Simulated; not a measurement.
Input:

```
LiF
1.0
    0.00590     2.03401     2.03401
    2.03401     0.00590     2.03401
    2.03990     2.03990     0.00000
Li F
1 1
Direct
  0.00000   0.00000   0.00000
  0.50000   0.50000   0.50000
```

No spin polarisation.

All numbers come from PBE, spin-orbit coupling left out. Γ-centred 14×14×14 mesh, Fermi–Dirac width 0.05 eV.

Predict the band gap and pressure.

The band gap comes out as 8.81 eV and the pressure (mean of the normal stresses, compression positive) is 0.00 GPa.

The cells carry an imposed strain or load. Stability against distortions was not tested. The cell was made from LiF in the rock salt structure (space group Fm-3m, No. 225) by this change: tensor shear ε_xy = +0.29 %.
